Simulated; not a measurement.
# NbC, pressure series

Base system: NbC in the rock salt structure (space group Fm-3m, No. 225; a = 4.4819 Å).

Cell and atoms are relaxed at each pressure.

Computed with Kohn–Sham DFT with the r2SCAN functional, run with PAW and 500 eV plane waves, without spin-orbit coupling.

Two rows of this table had their results exchanged by mistake.

```tsv
pressure	volume per atom (Å³)	shortest distance (Å)	band gap
pressure −2 GPa	11.33	2.246	zero
pressure −1 GPa	11.29	2.243	zero
pressure 1.8 GPa	11.19	2.237	zero
pressure 4.2 GPa	10.68	2.202	zero
pressure 9 GPa	10.95	2.221	zero
pressure 18 GPa	11.11	2.231	zero
pressure 30 GPa	10.37	2.181	zero
pressure 45 GPa	10.04	2.157	zero
pressure 60 GPa	9.75	2.136	zero
```

### Question
Which two?

### Answer
The rows for pressure 4.2 GPa and pressure 18 GPa: the volume has to fall steadily with pressure, so 11.11 Å³ belongs to pressure 4.2 GPa and 10.68 Å³ to pressure 18 GPa.

Load acts through the strain it causes; cell and atoms are relaxed under it. No phonon test of stability was made. Competing high-pressure phases were not computed. All final runs are without spin polarisation. An odd electron count without spin: NbC.
